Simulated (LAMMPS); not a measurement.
Molecular dynamics of a free film of Si (diamond structure), 12 Å thick, normal along the third conventional axis, 648 atoms, heated at 2.5e+12 K/s.

Computed with classical MD, pair style tersoff, file SiC_1994.tersoff; code LAMMPS.

The first temperature step at which 5 % of the atoms have moved over 2 Å is 2379 K. The cost is about 19 core-minutes (a rough figure).

Potential: file SiC_1994.tersoff of the LAMMPS distribution; its header cites Tersoff, Phys Rev B, 49, 16349 (1994).

Caution: the potential energy dips on heating as the film, which starts with unreconstructed bulk-cut surfaces, rearranges, so no melting point is read from it.

| T (K) | share of atoms, solid-like share | share of atoms, share moved over 2 Å |
|---|---|---|
| 506.1 | 0.742 | 0.000 |
| 556.7 | 0.703 | 0.000 |
| 657.9 | 0.632 | 0.000 |
| 708.5 | 0.600 | 0.000 |
| 809.8 | 0.584 | 0.000 |
| 860.4 | 0.578 | 0.000 |
| 911.0 | 0.573 | 0.000 |
| 1012 | 0.569 | 0.000 |
| 1063 | 0.573 | 0.000 |
| 1113 | 0.564 | 0.000 |
| 1215 | 0.565 | 0.000 |
| 1265 | 0.564 | 0.000 |
| 1366 | 0.557 | 0.000 |
| 1417 | 0.546 | 0.000 |
| 1468 | 0.539 | 0.002 |
| 1569 | 0.532 | 0.005 |
| 1620 | 0.529 | 0.000 |
| 1670 | 0.526 | 0.000 |
| 1771 | 0.495 | 0.002 |
| 1822 | 0.481 | 0.000 |
| 1923 | 0.468 | 0.002 |
| 1974 | 0.468 | 0.005 |
| 2024 | 0.453 | 0.002 |
| 2126 | 0.411 | 0.005 |
| 2176 | 0.422 | 0.012 |
| 2227 | 0.404 | 0.011 |
| 2328 | 0.327 | 0.026 |
| 2379 | 0.239 | 0.100 |
| 2480 | 0.004 | 0.713 |
| 2530 | 0.006 | 0.782 |

```csv
T (K),potential energy (eV/atom)
506.1,-4.1248
556.7,-4.1446
607.3,-4.1649
657.9,-4.1836
708.5,-4.1974
759.1,-4.1998
809.8,-4.1966
860.4,-4.1884
911.0,-4.1815
961.6,-4.1745
1012,-4.1688
1063,-4.1608
1113,-4.1538
1164,-4.1473
1215,-4.1407
1265,-4.1326
1316,-4.1278
1366,-4.1202
1417,-4.1137
1468,-4.1055
1518,-4.0998
1569,-4.0928
1620,-4.0880
1670,-4.0796
1721,-4.0795
1771,-4.0735
1822,-4.0656
1873,-4.0595
1923,-4.0480
1974,-4.0412
2024,-4.0275
2075,-4.0172
2126,-4.0141
2176,-4.0115
2227,-4.0054
2277,-3.9869
2328,-3.9669
2379,-3.9234
2429,-3.8291
2480,-3.7346
2530,-3.6941
```
